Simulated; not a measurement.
NaOH: pressure series

The parent structure is NaOH (space group P2_1/m, No. 11; layered, stacked along the Cartesian z axis).

```xyz
6
Lattice="3.4046 0.0000 0.0000 0.0000 3.3708 0.0000 -1.6873 0.0000 5.4420" Properties=species:S:1:pos:R:3 pbc="T T T"
Na     0.8674     0.8427     4.4561
Na     0.8499     2.5281     0.9859
H      2.5641     0.8427     2.2889
H     -0.8468     2.5281     3.1531
O     -0.8319     2.5281     4.1272
O      2.5492     0.8427     1.3148
```

Cell and atoms are relaxed at each pressure.

All numbers come from DFT with PBEsol, PAW potentials and a 420 eV plane-wave cutoff, no spin-orbit coupling.

Candidates:
(a) pressure 0.9 GPa
(b) pressure 15 GPa
(c) pressure 9 GPa

Before the change:

```
Property    Value
--------  -------
Band gap  2.99 eV
```

Task: Order them by band gap, lowest first.

Result: (a) pressure 0.9 GPa (3.10 eV), (c) pressure 9 GPa (4.12 eV), (b) pressure 15 GPa (4.52 eV)

From pressure 9 GPa on, the axis ratio c/b lies over 15 % from the base's, so the cell there is far from its starting form. Load acts through the strain it causes; cell and atoms are relaxed under it. No phonon test of stability was made. No other phases were tried under pressure. No dispersion term is included in the PBEsol runs.
